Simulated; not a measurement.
**BaFI (P4/nmm, No. 129): smallest direct gap on the k points sampled by level of theory**

No measured value is used here.

| level (code) | value (eV) |
|---|---|
| LDA | 3.79 |
| PBE | ___ |
| PBEsol | 3.85 |
| r²SCAN | 4.44 |
| r²SCAN0 | 5.95 |
| r²SCANh | 5.04 |
| G0W0@PBEsol | ___ |

Problem. Some entries are withheld; supply them.

Solution. 
- PBE, value (eV): 3.97
- G0W0@PBEsol, value (eV): 5.98 ± 0.005

Computed values are for a static lattice. Spin–orbit coupling is included only where a level's name says +SOC; with heavier elements it mostly lowers gaps and can invert bands.  A ± on a computed value is a rough bar: the spread of its extrapolation, a floor set from checks against published values, or a statistical error. Values are at the measured cell. Cutoffs and k meshes differ between the levels. The program's density-functional and Hartree–Fock values are scalar-relativistic unless marked +SOC, with PAW data made under PBE.
